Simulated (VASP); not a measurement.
**Al3Sc: transverse stress against strain**

Al3Sc (L1_2, Pm-3m, 17.311 Å³/atom and stress up to 0.02 GPa in the relaxed cell, cube axes along x, y and z) under a strain ε along a cube axis (axis z), the other axes held. PBE in VASP (plane waves, PAW), 480 eV, 12×12×12 Γ-centred mesh, Methfessel-Paxton smearing 0.10 eV; ions are relaxed, or left where forces stay under 0.02 eV/Å, within the symmetry of each cell. Stress is positive for a compressed cell.

Here s stands for strain and y for stress xx.

```
strain (%)  stress xx (GPa)
----------  ---------------
-3.00                     ?
-1.50                  0.63
-1.00                  0.40
-0.50                  0.18
0.00                  -0.02
0.50                  -0.22
1.00                  -0.40
1.50                  -0.57
```

The 7 complete rows are fitted with a straight line, y against s. Means: s 0, y 0.000. About the means, the sum of products is -2.8000 and the sum of squares of s is 7.0000; the slope is their ratio. Least squares gives y = 0.000 - 0.4000·s. Residuals (row less fit): 0.030, 0.000, -0.020, -0.020, -0.020, 0.000, 0.030; standard error 0.024 (degrees of freedom: 5). The slope gives the elastic constant C12 = about 40 GPa.

Problem. Predict the withheld y at s = -3.00 from the fit, and compare with the calculation.

Solution. y = 0.000 - 0.4000 × (-3.0) = 1.200 GPa. The calculation gives 1.37 GPa, 0.170 GPa above the prediction (8.8 % of the range of y in the table). The row lies outside the fitted rows, so this is an extrapolation. From the scatter of the fitted rows alone, a prediction at this place has a standard error of 0.038 GPa, so the miss is 4.5 times that.

A polynomial of degree 2 through the 12 other runs of the series gives 1.38 there, so most of the miss is curvature that the fit leaves out. In a metal these values are sensitive to mesh and smearing; energies are taken to zero smearing, stresses follow the free energy. The runs aren't spin-polarised. Rows are the converged runs of the series near zero and its far end, less any whose ions stayed unrelaxed beside relaxed ones; series whose fitted rows scatter by over a few per cent of the range, as at a crossing or softening among them, aren't shown in this form. Most that stay on the fit to the last digits aren't either.
